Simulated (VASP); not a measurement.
# SrO: stress against strain

SrO (rock salt, Fm-3m, 16.915 Å³/atom and stress up to 0.08 GPa in the relaxed cell, cube axes along x, y and z) under an equal strain ε along x and y, with z held. PBEsol in VASP (plane waves, PAW), 600 eV, 10×10×10 Γ-centred mesh, Gaussian smearing 0.05 eV; ions are relaxed, or left where forces stay under 0.02 eV/Å, within the symmetry of each cell. Stress is positive for a compressed cell.

Here s stands for strain and y for stress xx.

```
strain (%)  stress xx (GPa)
----------  ---------------
-3.00                     ?
-1.50                  3.81
-1.00                  2.42
-0.50                  1.12
0.00                  -0.08
0.50                  -1.21
1.00                  -2.26
1.50                  -3.23
```

### Question
Using a straight line, estimate the missing y at s = -3.00 from the other rows, showing the fit.

### Answer
Means: s 0, y 0.081. About the means, the sum of products is -16.405 and the sum of squares of s is 7.0000; the slope is their ratio. Least squares gives y = 0.081 - 2.3436·s. Residuals (row less fit): 0.214, -0.005, -0.133, -0.161, -0.119, 0.003, 0.204; standard error 0.170 (degrees of freedom: 5). The slope gives the elastic constants C11 + C12 = 234 ± 6 GPa (± standard error of the fit, which holds the terms cut off). At the withheld row, y = 0.081 - 2.3436 × (-3.0) = 7.112 GPa. The calculation gives 8.58 GPa, 1.468 GPa above the prediction (12.4 % of the range of y in the table). The row lies outside the fitted rows, so this is an extrapolation. From the scatter of the fitted rows alone, a prediction at this place has a standard error of 0.266 GPa, so the miss is 5.5 times that.

A polynomial of degree 2 through the 12 other runs of the series gives 8.46 there, so most of the miss is curvature that the fit leaves out. Rows are the converged runs of the series near zero and its far end, less any whose ions stayed unrelaxed beside relaxed ones; series whose fitted rows scatter by over a few per cent of the range, as at a crossing or softening among them, aren't shown in this form. Most that stay on the fit to the last digits aren't either.
